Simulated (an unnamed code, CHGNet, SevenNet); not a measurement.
KYO2 (R-3m, No. 166; start mp-8409): properties by level of theory

```
level (code)              lattice constant a (Å)  lattice parameter c (Å)
------------------------  ----------------------  -----------------------
CHGNet-r²SCAN (CHGNet)                     3.455                   18.585
SevenNet-l3i5 (SevenNet)                   3.491                   18.788
PBEsol (unnamed code)                            3.437                   18.443
```

Caveats: the relaxation could not lower the start's symmetry, so the cell can be a saddle point above a distorted one (CHGNet-r²SCAN, SevenNet-l3i5, PBEsol). The unnamed code's density-functional and Hartree–Fock values are scalar-relativistic unless marked +SOC, with PAW data made under PBE.

Computed values are for the static lattice.

A start named mp-… is a Materials Project structure, which can be a computed phase never made.

The unnamed code is a quantum-chemistry and plane-wave program.
